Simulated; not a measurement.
Consider a 16-atom cell of (Zn,Hg)Se started in the zinc blende structure, site fractions Zn 0.250, Hg 0.750, short-range order -0.11 among the nearest mixed sites of the first mixed sublattice (0 is random, a negative value favours unlike neighbours), space group Amm2 at the end, an ordered arrangement that its symmetry holds. Its start:

```yaml
crystal:
  lattice:
    - [0.00000, 6.14186, 6.14186]
    - [6.14734, -0.00253, 6.14438]
    - [6.14734, 6.14438, -0.00253]
  atoms:
    - { symbol: Hg, position: [0.99991, 0.00809, 0.99209] }
    - { symbol: Zn, position: [0.99826, 0.00174, 0.50174] }
    - { symbol: Hg, position: [0.00459, 0.49541, 0.99541] }
    - { symbol: Hg, position: [0.99991, 0.49209, 0.50809] }
    - { symbol: Hg, position: [0.49991, 0.00809, 0.99209] }
    - { symbol: Zn, position: [0.49826, 0.00174, 0.50174] }
    - { symbol: Hg, position: [0.50459, 0.49541, 0.99541] }
    - { symbol: Hg, position: [0.49991, 0.49209, 0.50809] }
    - { symbol: Se, position: [0.11797, 0.11585, 0.14821] }
    - { symbol: Se, position: [0.13805, 0.11195, 0.61195] }
    - { symbol: Se, position: [0.12333, 0.62667, 0.12667] }
    - { symbol: Se, position: [0.11797, 0.64821, 0.61585] }
    - { symbol: Se, position: [0.61797, 0.11585, 0.14821] }
    - { symbol: Se, position: [0.63805, 0.11195, 0.61195] }
    - { symbol: Se, position: [0.62333, 0.62667, 0.12667] }
    - { symbol: Se, position: [0.61797, 0.64821, 0.61585] }
```

The mixing enthalpy is taken against the end members in the zinc blende type, relaxed in the same cell and mesh.

Method: PBE (plane waves to 420 eV, PAW). No spin–orbit coupling; with elements this heavy it can move edges by tenths of an eV. Its k-point mesh 4×4×4, Fermi–Dirac width 0.01 eV.

| end member | weight | volume per atom (Å³) | PBE gap (eV) |
|---|---|---|---|
| ZnSe | 0.250 | 23.56 | 1.15 |
| HgSe | 0.750 | 30.67 | 0.00 |

Task: Predict the alloy's volume, bond lengths, mixing enthalpy and gap.

Result: 
| Item | Result |
|---|---|
| volume per atom | 28.77 Å³ |
| Hg–Se bonds (within 1.22 times the sum of covalent radii) | 2.696 Å on average, from 2.670 to 2.718 (24) |
| Se–Zn bonds (within 1.22 times the sum of covalent radii) | 2.539 Å on average, from 2.514 to 2.564 (8) |
| mixing enthalpy per site of the mixed sublattice | 40 meV |
| departure of the mean lattice parameter from Vegard's line | under 0.15 %, inside the noise of the relaxations |
| PBE gap over the mesh and listed points off it | 0.08 eV, with inverted bands: the s-like level lies below the valence top, and the gap is a splitting of the p-like levels by this ordered arrangement, not an ordinary s–p gap |
